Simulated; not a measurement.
Input and output of a self-consistent single point for Mn3ZnN (Pm-3m, 5 atoms in the cell) (unnamed code)

Level of theory: PBEsol, default PAW files made with PBE (plane waves; the unnamed code).

Input:

Unnamed-code input:
```yaml
# Mn3ZnN
crystal:
  lattice:
    - [3.936278, 0.000000, 0.000000]
    - [0.000000, 3.936278, 0.000000]
    - [0.000000, 0.000000, 3.936278]
  atoms:
    - { symbol: Mn, position: [0.500000, 0.000000, 0.500000], spin: 4.0 }
    - { symbol: Mn, position: [0.000000, 0.500000, 0.500000], spin: 4.0 }
    - { symbol: Mn, position: [0.500000, 0.500000, 0.000000], spin: 4.0 }
    - { symbol: Zn, position: [0.000000, 0.000000, 0.000000] }
    - { symbol: N, position: [0.500000, 0.500000, 0.500000] }
basis:
  ecutwfc: 30.9 Ry
kpoints:
  mp_grid: { grid: [7, 7, 7] }
hamiltonian:
  xc: pbesol
  pseudopotentials: { kind: paw }
magnetization:
  spin_polarized: true
scf:
  occupations: { method: gaussian, width: 0.01 Ry }
output:
  forces: true
  eigenvalues: true
  stress: true
```

The program printed (abridged):

```
WARN dft: RAYON_NUM_THREADS=1 ignored (pool sized by the plan → 1); use --threads N
Pseudopotentials: kind: paw
Pseudopotential: Mn, paw, valence charge 15
Pseudopotential: Zn, paw, valence charge 12
Pseudopotential: N, paw, valence charge 5
Crystal: 5 atoms, lattice volume = 60.990 Å³
Basis set: ecut = 420.4159175005146 eV, 1213 PW (Γ), exchange–correlation on 54×54×54 points (8 copies of the dense FFT grid, shifted against one another)
Bands: 45, of which v1, the nominal top of the filled ones, is band 31 counted from 1 (30 counted from 0)
Symmetry: 48 space group operations
Space group: Pm-3m (ITA 221), of the structure as read, at distance tolerance 3.9e-5 Å
Magnetic group: BNS 221.92 (UNI 1594), of the structure as read, at distance tolerance 3.9e-5 Å
k-points: 20 of 343
PAW frozen core: Mn, regenerated for the run's functional, and the local potential with it
PAW frozen core: Zn, regenerated for the run's functional, and the local potential with it
PAW frozen core: N, regenerated for the run's functional, and the local potential with it
Initial density: superposition of atomic densities (chi_scale 0.1, normalization cell, long waves kept (reshape's long-wave potential 0.02 eV rms))
Starting moments: Σ|m| = 12 μB on 3 of 5 sites
Initial wavefunctions: pseudopotential atomic-orbital guess
Eigensolver: davidson
Functional: x = pbesol(κ = 0.804, μ = 0.12345679012345678), c = pbesol(β = 0.046)
iter 1 solved again at ethr=7.77e-4 eV; its pass at ethr=3.10e-3 eV (dr2=4.82e-1 eV) is discarded
SCF iter   1: F=—  HF=-15264.372918 eV  |F-HF|=—  |Δ(HF+E_count)|=         —  Δρ=5.60e-2 (↑5.60e-2 ↓5.59e-2)  dr2=4.80e-1  dr2_m=1.54e0  M=9.121 μB ∫|m|=9.589 μB  β_m=0.30  ethr=7.77e-4  ⟨swp⟩=1.3  Hψ=8345  notcnv=0
Mixer restart at iter 1: flushing history
all-band conjugate gradients solve this SCF's bands
preconditioner: auto → Kerker (q_TF=auto, 2.736 Å⁻¹)
spin=Collinear: Kerker preconditioning applied to the charge; magnetization (m = ρ↑ − ρ↓) channel mixes plain (no charge-response kernel on spin).
SCF iter   2: F=—  HF=-15264.866758 eV  |F-HF|=—  |Δ(HF+E_count)|=   4.94e-1  Δρ=4.20e-2 (↑3.48e-2 ↓4.20e-2)  dr2=3.15e-1  dr2_m=7.08e-1  M=9.119 μB ∫|m|=9.627 μB  β_m=0.59  ethr=7.73e-4  ⟨swp⟩=2.0  Hψ=2988  notcnv=0
   [... lines left out ...]
SCF iter  10: F=—  HF=-15266.405613 eV  |F-HF|=—  |Δ(HF+E_count)|=   1.39e-4  Δρ=7.13e-5 (↑7.13e-5 ↓5.67e-5)  dr2=3.68e-6  dr2_m=1.14e-6  M=8.089 μB ∫|m|=8.718 μB  β_m=0.86  ethr=4.26e-8  ⟨swp⟩=2.7  Hψ=2791  notcnv=0  defer=166
SCF iter  11: F=—  HF=-15266.405614 eV  |F-HF|=—  |Δ(HF+E_count)|=   1.04e-6  Δρ=2.02e-5 (↑2.02e-5 ↓1.66e-5)  dr2=7.32e-7  dr2_m=2.34e-8  M=8.089 μB ∫|m|=8.718 μB  β_m=0.93  ethr=5.93e-9  ⟨swp⟩=2.1  Hψ=2443  notcnv=0  defer=166
SCF iter  12: F=—  HF=-15266.405614 eV  |F-HF|=—  |Δ(HF+E_count)|=   6.39e-8  Δρ=9.82e-6 (↑9.82e-6 ↓5.18e-6)  dr2=4.24e-8  dr2_m=2.70e-8  M=8.089 μB ∫|m|=8.718 μB  β_m=0.97  ethr=1.18e-9  ⟨swp⟩=2.0  Hψ=2532  notcnv=0  defer=166
SCF iter  13: F=-15266.405614 eV  HF=-15266.405614 eV  |F-HF|=2.15e-8  |Δ(HF+E_count)|=   7.50e-9  Δρ=4.87e-6 (↑4.87e-6 ↓1.85e-6)  dr2=2.30e-8  dr2_m=1.47e-9  M=8.089 μB ∫|m|=8.718 μB  ethr=6.84e-11  ⟨swp⟩=7.5  Hψ=7220  notcnv=0
SCF 1 converged in 13 iterations: F = -15266.405614 eV  dr2 = 2.30e-8
Crystal: 5 atoms, lattice volume = 60.990 Å³
Initial density: read from a saved state, or passed on in memory by an earlier SCF of this step, an earlier step, the calling program or the single point that …
Starting moments: Σ|m| = 12 μB on 3 of 5 sites; this step starts from the density that it was given
Initial wavefunctions: those read from a saved state, or passed on in memory by an earlier step or the calling program
iter 1 solved again at ethr=3.71e-11 eV; its pass at ethr=1.61e-6 eV (dr2=2.30e-8 eV) is discarded
SCF iter   1: F=—  HF=-15266.405614 eV  |F-HF|=—  |Δ(HF+E_count)|=         —  Δρ=4.87e-6 (↑4.87e-6 ↓1.85e-6)  dr2=2.30e-8  dr2_m=1.47e-9  M=8.089 μB ∫|m|=8.718 μB  ethr=3.71e-11  ⟨swp⟩=1.0  Hψ=7720  notcnv=0
preconditioner: auto → Kerker (q_TF=auto, 2.736 Å⁻¹)
spin=Collinear: Kerker preconditioning applied to the charge; magnetization (m = ρ↑ − ρ↓) channel mixes plain (no charge-response kernel on spin).
SCF iter   2: F=—  HF=-15266.759917 eV  |F-HF|=—  |Δ(HF+E_count)|=   3.54e-1  Δρ=5.94e-2 (↑5.94e-2 ↓1.28e-2)  dr2=2.51e0  dr2_m=3.91e-1  M=5.971 μB ∫|m|=6.547 μB  ethr=1.61e-6  ⟨swp⟩=1.3  Hψ=8870  notcnv=0
SCF iter   3: F=—  HF=-15266.406646 eV  |F-HF|=—  |Δ(HF+E_count)|=   3.53e-1  Δρ=2.81e-3 (↑2.46e-3 ↓2.81e-3)  dr2=1.49e-2  dr2_m=1.56e-3  M=8.012 μB ∫|m|=8.675 μB  ethr=4.01e-6  ⟨swp⟩=1.5  Hψ=5748  notcnv=0
SCF iter   4: F=—  HF=-15266.405612 eV  |F-HF|=—  |Δ(HF+E_count)|=   1.03e-3  Δρ=1.13e-4 (↑7.17e-5 ↓1.13e-4)  dr2=8.41e-6  dr2_m=2.66e-6  M=8.081 μB ∫|m|=8.710 μB  ethr=1.61e-6  ⟨swp⟩=1.0  Hψ=4156  notcnv=0
an SCF towards the filling of the open d shells in which the orbitals that avoid the neighbouring atoms hold both spins ahead of the others, with the run's …
   [... lines left out ...]
WARN: an SCF from ferrimagnetic starting moments (-4.00, 4.00, 4.00, 0.00, 0.00 Bohr magnetons, atom by atom) was not made, by what the run has read of turns …
Absolute magnetization: 8.7162 μB (∫|ρ↑−ρ↓|, with the PAW one-centre terms)
Free energy (F): -15266.405614 eV
Fermi energy:    14.510897 eV
   [... lines left out ...]
--- Stress (GPa, compression-positive) ---
      -14.387620       0.000000       0.000000
        0.000000     -14.387620       0.000000
        0.000000       0.000000     -14.387620
  P = ⅓ Tr σ = -14.3876 GPa (-143.876 kbar)
  The stress holds the Pulay correction. Without it, at fixed plane waves, as pw.x and ABINIT print it: P = -14.5968 GPa
--- Band table (eV; the first three rows and the last of 40) ---
  k-point 0 ↑: bands = ["-65.8464", "-65.8082", "-65.8082", "-34.8348", "-34.8348", "-34.8348", "-34.6535", "-34.6535", "-34.6535", "-34.6331", "-34.6331", "-34.6331", "-2.4627", "6.9280", "7.3530", "7.3530", "7.4661", "7.4661", "7.4661", "9.6858", [...]
  k-point 1 ↑: bands = ["-65.8448", "-65.8099", "-65.8082", "-34.8312", "-34.8312", "-34.8286", "-34.6549", "-34.6549", "-34.6539", "-34.6405", "-34.6354", "-34.6354", "-2.3756", "7.0201", "7.3715", "7.3925", "7.4647", "7.4647", "7.4741", "9.1786", [...]
  k-point 2 ↑: bands = ["-65.8402", "-65.8144", "-65.8082", "-34.8225", "-34.8225", "-34.8125", "-34.6595", "-34.6595", "-34.6591", "-34.6546", "-34.6395", "-34.6395", "-2.1673", "6.9748", "7.4126", "7.4597", "7.4597", "7.4921", "7.5726", "8.6142", [...]
  k-point 19 ↓: bands = ["-62.8615", "-62.8593", "-62.8593", "-32.3353", "-32.0592", "-32.0592", "-31.7134", "-31.7123", "-31.7123", "-31.5672", "-31.5672", "-31.5661", "-1.0084", "6.9359", "6.9359", "6.9777", "7.6437", "7.6437", "7.8507", "7.9046", [...]
```

The run converged in 17 iterations.

The starting cell comes from a database of computed structures (which also holds hypothetical and non-ambient phases and stackings), without a prior relaxation at this level. Its lattice was rescaled by a random factor within 2.5 % of one. The magnetic order is the one reached from the typed start; others were not searched systematically. The program warned that, by what it read of turns of the moments, another magnetic order lies lower. With a pressure of about -14 GPa the cell is away from its equilibrium volume at this level. The unnamed code's pressure includes its estimate of the finite-basis (Pulay) stress.
